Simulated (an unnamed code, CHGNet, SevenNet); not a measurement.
## Lattice parameter c of Cu₂ZnSnSe₄ (I-42m, No. 121) at several levels of theory

No measured value is used here.

| level (code) | value (Å) |
|---|---|
| CHGNet-r²SCAN (CHGNet) | 11.255 |
| SevenNet-0 (SevenNet) | ___ |
| SevenNet-l3i5 (SevenNet) | 11.535 |
| LDA (unnamed code) | 11.188 |
| PBEsol (unnamed code) | 11.310 |

**Question.** What belongs in the gaps?

**Answer.** 
- SevenNet-0 (SevenNet), value (Å): 11.553

The unnamed code's density-functional and Hartree–Fock values are scalar-relativistic unless marked +SOC, with PAW data made under PBE.

Machine-learned potentials (CHGNet-r²SCAN, SevenNet-0, SevenNet-l3i5) are trained on DFT data, which may include these solids.

The unnamed code is a quantum-chemistry and plane-wave program.
